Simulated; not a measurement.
Start from TlBiS2 (space group R-3m, No. 166; a = 4.085 Å, c = 21.704 Å (hexagonal axes)). Axes: x lies along a and z along c of the hexagonal cell.

Modification: uniaxial strain ε_yy = −0.96 %, all other strain components held at zero; the atoms relax in the strained cell.

Levels (PAW): PBEsol (420 eV, spin-orbit coupling left out); HSE06 (420 eV, no spin-orbit coupling).

The geometry is relaxed with PBEsol.

```
Property          Result
---------------  -------
PBEsol band gap  0.14 eV
```

Problem. Predict the band gap from HSE06.

Solution. The band gap grows by 0.49 eV (0.14 eV → 0.63 eV).

Single points use the geometry relaxed with PBEsol. Spin-orbit coupling, missing from the scalar runs, can matter with Bi and Tl. Whether these cells are dynamically stable was not tested. The zero or small gap of TlBiS2 can change with the level of theory.
